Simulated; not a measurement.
Step 1 of the relaxation of Si vacancy in alpha quartz, charge 0: positions (Å) and forces (eV/Å). Method: PBE, PAW (plane waves to 420 eV). 2×2×2 Γ-centred k-points, no spin polarisation. The relaxation began from the geometry relaxed at the charge before, with small random moves.

```
71
Lattice="10.0423 0.0000 0.0000 -5.0211 8.6968 0.0000 0.0000 0.0000 11.0190" Properties=species:S:1:pos:R:3:forces:R:3 pbc="T T T"
Si     2.4373    -0.0011     3.6411   -0.4396    0.2888    0.4004
Si     1.2890     2.3095     0.1507    1.7144   -0.1917   -2.8817
O     -1.2485     3.1709     3.0851    0.1470   -0.0848   -0.0702
O      0.5485     1.9385     1.4770   -1.2856   -0.6250    1.8833
O      1.4828     1.0630     4.4514    0.4412   -1.2021   -1.1679
O      0.9378     3.6495     4.7378   -1.1604    0.3972   -0.7227
O      3.3690     0.7183     2.5264    0.1429    0.2064   -0.1923
O      2.8727     2.5544     0.6249   -0.4858   -0.0726   -0.2344
Si    -1.2084     2.0840     7.3490    0.2956    0.1910   -0.2137
Si     2.3312     0.0446     9.2437    0.5309   -0.5587   -0.3121
Si     1.3165     2.2639     5.4807    0.0827    0.3032    0.7870
O     -1.0424     3.2773     8.4408    0.2020    0.1419    0.2604
O      0.2111     1.8135     6.5926   -0.3038    0.0993    0.1249
O      1.3543     1.0864     9.9751   -0.4946    1.4748    1.3559
O      0.8176     3.6592    10.3877   -0.1875    0.0398   -0.2352
O      3.2946     0.7398     8.1269    0.0435    0.1291   -0.0095
O      2.7341     2.5330     6.2260    0.2107    0.0566    0.1685
Si    -3.6958     6.3911     1.8385    0.0607    0.3934   -0.1130
Si    -0.1796     4.2819     3.6484    1.1350   -0.8855    0.4949
Si    -1.2054     6.6275    -0.0103   -0.1847   -0.1506   -0.0132
O     -3.5296     7.5795     2.9428   -0.0933   -0.0646   -0.0858
O     -2.2813     6.1073     1.0963    0.0912    0.0006   -0.0346
O     -1.0461     5.4019     4.4196   -0.3161    0.2949    0.1723
O     -1.6194     7.9720     4.7414    0.0118    0.1569   -0.1555
O      0.7513     4.9671     2.5134    0.2226    0.8190   -0.6208
O      0.2176     6.9180     0.7108    0.3666   -0.1103    0.4346
Si    -3.7387     6.4865     7.3467   -0.1140    0.0778   -0.0256
Si    -0.0765     4.3514     9.2029   -0.2373   -0.0770   -0.0315
Si    -1.2028     6.6053     5.4944   -0.0823    0.1786    0.6467
O     -3.6147     7.6502     8.4761   -0.0909   -0.1539   -0.1105
O     -2.3161     6.2043     6.6162    0.0994   -0.0451   -0.1519
O     -1.0328     5.4968     9.8517    0.0633   -0.1131   -0.0174
O     -1.7189     8.0022    10.3284   -0.1273    0.2370   -0.0576
O      0.9048     5.0290     8.0855    0.0584   -0.0422    0.0522
O      0.2033     6.8753     6.2695   -0.3045   -0.0041   -0.3409
Si     3.8844     2.0977     1.8168   -0.5090    0.0466    0.7904
Si     7.3840     0.0205     3.5860   -0.4296   -0.0329   -1.0019
Si     6.4514     2.2843     0.0458   -1.4745   -0.2554   -0.4853
O      3.9380     3.2609     2.9586    0.0875    0.1895    0.0926
O      5.3513     1.8820     1.2105    1.0268   -0.0336   -0.6380
O      6.4376     1.1228     4.3398    0.4251   -0.6052   -0.6405
O      5.7911     3.6427     4.8466    0.1321   -0.1439    0.0520
O      8.1460     0.5101     2.1745   -0.3507   -0.0017    0.8440
O      7.9301     2.6455     0.5598    0.7607    0.0489    0.5156
Si     3.8179     2.0639     7.3422   -0.2592    0.0403    0.0620
Si     7.4206    -0.0083     9.2055   -0.4617    0.5651   -0.2087
Si     6.3124     2.2374     5.4937   -0.2660    0.7919    0.6500
O      3.9798     3.2711     8.4192    0.0980    0.0000    0.0850
O      5.2263     1.7251     6.6100    0.2594   -0.0450   -0.1433
O      6.4222     1.0718     9.9561    0.6154   -0.3960   -0.1573
O      5.8790     3.6079    10.2630    0.3419   -0.2756    0.4947
O      8.3638     0.7278     8.0911   -0.2177   -0.2129    0.1608
O      7.7196     2.5443     6.2531   -0.0831   -0.1205   -0.1912
Si     1.2648     6.3911     1.8572   -0.2363   -0.5635   -0.4432
Si     4.9055     4.3560     3.6870   -0.1316   -0.1340   -0.1979
Si     3.8052     6.5978     0.0313   -0.1642    0.1651   -0.5053
O      1.3714     7.4846     3.0549    0.1855    0.4992    0.1422
O      2.7071     6.1340     1.1424   -0.1339    0.0990    0.0864
O      3.9648     5.4970     4.3621    0.0467   -0.0577   -0.1914
O      3.3392     8.0490     4.6906    0.4000    0.1452    0.2673
O      5.8903     5.0306     2.5751   -0.1725   -0.3231    0.2607
O      5.2410     6.8427     0.7312    0.1331    0.1003    0.1413
Si     1.3159     6.4228     7.3492    0.3827   -0.1270    0.0313
Si     4.9267     4.3436     9.1891   -0.2532    0.3434   -0.4465
Si     3.8158     6.6899     5.4488    0.1130   -0.3085    0.4324
O      1.4525     7.5933     8.4665   -0.0173    0.1073    0.0705
O      2.7319     6.2115     6.5667   -0.2265    0.0987    0.0922
O      3.9451     5.3921     9.9478   -0.1025    0.2810    0.1751
O      3.3626     7.9788    10.2716    0.4604   -0.9065    0.7723
O      5.8357     5.1136     8.0749   -0.0332   -0.1326    0.0866
O      5.2235     6.9590     6.2163    0.0423    0.0489   -0.0380
```

The cell's energy here lies 3.65 eV above the relaxed end, reached after 28 steps.
